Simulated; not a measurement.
Worked example: self-consistent single point of VFe (P4mm, 2 atoms in the cell) in the unnamed code.

Level of theory: PBEsol, default PAW files made with PBE (plane waves; the unnamed code).

The change in words: lattice scaled by 0.98; kpoints.mp_grid.grid: 11 11 11 → 20 20 20. Reference geometry:
```yaml
crystal:
  lattice:
    - [2.92481, 0.00000, 0.00000]
    - [0.00000, 2.92481, 0.00000]
    - [0.00000, 0.00000, 2.92481]
  atoms:
    - { symbol: V, position: [0.50000, 0.50000, 0.51709], spin: 2.0 }
    - { symbol: Fe, position: [0.00000, 0.00000, 0.00000], spin: 4.0 }
```
(The spins are starting values, not results.)

Reference input (self-consistent single point, DFT, PBEsol, plane waves, default PAW files made with PBE): basis.ecutwfc = 420 eV; kpoints.mp_grid.grid = 11 11 11; hamiltonian.xc = pbesol; hamiltonian.pseudopotentials = {kind: paw} (the program's default PAW files); magnetization.spin_polarized = true; scf.occupations.method = gaussian; scf.occupations.width = 0.1 eV. This run's input differs from it in these lines:

Unnamed-code input:
```diff
@@ -3,5 +3,5 @@
   lattice:
-    - [2.924812, 0.000000, 0.000000]
-    - [0.000000, 2.924812, 0.000000]
-    - [0.000000, 0.000000, 2.924812]
+    - [2.866316, 0.000000, 0.000000]
+    - [0.000000, 2.866316, 0.000000]
+    - [0.000000, 0.000000, 2.866316]
   atoms:
@@ -12,3 +12,3 @@
 kpoints:
-  mp_grid: { grid: [11, 11, 11] }
+  mp_grid: { grid: [20, 20, 20] }
 hamiltonian:
```

Output, abridged:

```
SCF iter   1: F=—  HF=-7337.394267 eV  |F-HF|=—  |Δ(HF+E_count)|=         —  Δρ=3.11e-1 (↑3.11e-1 ↓1.84e-1)  dr2=4.09e0  dr2_m=1.28e1  M=0.963 μB ∫|m|=1.300 μB  β_m=0.30  ethr=3.10e-3  ⟨swp⟩=4.0  Hψ=113962  notcnv=0
Mixer restart at iter 1: flushing history
all-band conjugate gradients solve this SCF's bands
preconditioner: auto → none
   [... lines left out ...]
SCF iter  13: F=—  HF=-7334.453557 eV  |F-HF|=—  |Δ(HF+E_count)|=   1.76e-9  Δρ=3.40e-6 (↑3.40e-6 ↓1.19e-6)  dr2=1.62e-9  dr2_m=9.88e-10  M=0.785 μB ∫|m|=1.308 μB  β_m=0.86  ethr=2.43e-10  ⟨swp⟩=2.2  Hψ=40170  notcnv=0  defer=2993
SCF iter  14: F=-7334.453557 eV  HF=-7334.453557 eV  |F-HF|=1.73e-11  |Δ(HF+E_count)|=   1.19e-9  Δρ=2.14e-7 (↑2.14e-7 ↓1.47e-7)  dr2=1.82e-11  dr2_m=1.73e-12  M=0.785 μB ∫|m|=1.308 μB  ethr=5.58e-12  ⟨swp⟩=5.9  Hψ=109475  notcnv=0
SCF 1 converged in 14 iterations: F = -7334.453557 eV  dr2 = 1.82e-11
WARN: the starting moments were not kept: 1 of 2 ended reversed and 1 kept their direction, counting a site from 0.1 μB …
Magnetization: 0.7853 μB (14.8926 up, 14.1074 down)
   [... lines left out ...]
Absolute magnetization: 1.3075 μB (∫|ρ↑−ρ↓|, with the PAW one-centre terms)
Free energy (F): -7334.453557 eV
Fermi energy:    18.921854 eV
   [... lines left out ...]
  atom   2  Fe    -0.00000000     0.00000000     0.19009790
--- Stress (GPa, compression-positive) ---
       -6.112323       0.000000       0.000000
        0.000000      -6.112323       0.000000
        0.000000       0.000000      -6.113237
  P = ⅓ Tr σ = -6.1126 GPa (-61.126 kbar)
  The stress holds the Pulay correction. Without it, at fixed plane waves, as pw.x and ABINIT print it: P = -6.2054 GPa
```

The run converged in 14 iterations. Against the reference run the free energy falls by 53.0 meV/atom, the pressure goes from -16.31 to -6.11 GPa, the largest force goes from 0.158 to 0.190 eV/Å and the size of the net moment moves little (0.41 to 0.39 μB/atom).

The starting cell comes from a database of computed structures (which also holds hypothetical and non-ambient phases and stackings), without a prior relaxation at this level. Its lattice was rescaled by up to half a per cent. One atom was moved a little off its site on purpose. For this run, on top of that: lattice scaled by 0.98. The moments were started parallel, but the run ended with a small moment on V (-0.17 μB) antiparallel to that on Fe (1.04 μB), which is why the program warned that a starting moment was not kept. With a pressure of about -6 GPa the cell is away from its equilibrium volume at this level. The unnamed code's pressure includes its estimate of the finite-basis (Pulay) stress.

Cost on one core of a shared machine: roughly 2 min.
